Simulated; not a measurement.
Base system: BeS in the zinc blende structure (space group F-43m, No. 216; a = 4.869 Å).

Structures relaxed with r2SCAN, PAW, 500 eV (scalar-relativistic without spin-orbit coupling).

Base:

Simulated powder pattern, Cu Kα1, λ = 1.54056 Å (kinematic, ideal powder, no thermal factors, no anomalous dispersion; the 14 strongest lines at most, above 2 %, up to 2θ = 90°):

```
2θ (°)  I/Imax (%)    hkl
------  ----------  -----
31.81          100  (111)
36.89           30  (200)
53.17           40  (220)
63.30           34  (311)
66.47          6.1  (222)
78.52          6.3  (400)
87.20           15  (331)
```

Perturbation: the cell is scaled by 1.0150 in all directions; the atoms relax in the strained cell.

After the change:

Simulated powder pattern, Cu Kα1, λ = 1.54056 Å (kinematic, ideal powder, no thermal factors, no anomalous dispersion; the 14 strongest lines at most, above 2 %, up to 2θ = 90°):

```csv
2θ (°),I/Imax (%),hkl
31.33,100,(111)
36.33,30,(200)
52.32,40,(220)
62.26,34,(311)
65.36,6.2,(222)
77.14,6.3,(400)
85.60,15,(331)
88.39,8.6,(420)
```

The indices refer to the base's conventional cell; one index is shown for lines that coincide.

Stability against distortions was not tested.
